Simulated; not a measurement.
System: BaF₂ (Pnma, No. 62, 12 atoms in the cell; start mp-555585; a measured phase of this formula has another space group). Method: PBEsol (plane waves, PAW).

Settings: plane-wave cutoff 520 eV, 6×8×4 k mesh (along the axes of the cell as run), Fermi–Dirac smearing 0.01 eV, scalar-relativistic PAW data made under PBE.

Cell (relaxed with PBEsol):

```xyz
12
Lattice="6.6443 0.0000 0.0000 0.0000 4.0126 0.0000 0.0000 0.0000 7.8578" Properties=species:S:1:pos:R:3 pbc="T T T"
Ba     1.6598     3.0094     0.8997
Ba     4.9845     1.0031     6.9582
Ba     1.6624     1.0031     4.8286
Ba     4.9819     3.0094     3.0293
F      0.1847     1.0031     2.6165
F      6.4596     3.0094     5.2413
F      3.1374     3.0094     6.5455
F      3.5069     1.0031     1.3124
F      4.2603     1.0031     4.4814
F      2.3840     3.0094     3.3764
F      5.7061     3.0094     0.5525
F      0.9382     1.0031     7.3054
```

### Question
Predict the band gap.

### Answer

- band gap: 7.05 eV

Spin–orbit coupling is not included.

Static lattice: no zero-point or thermal effects.

A start named mp-… is a Materials Project structure, which need not be a measured phase.
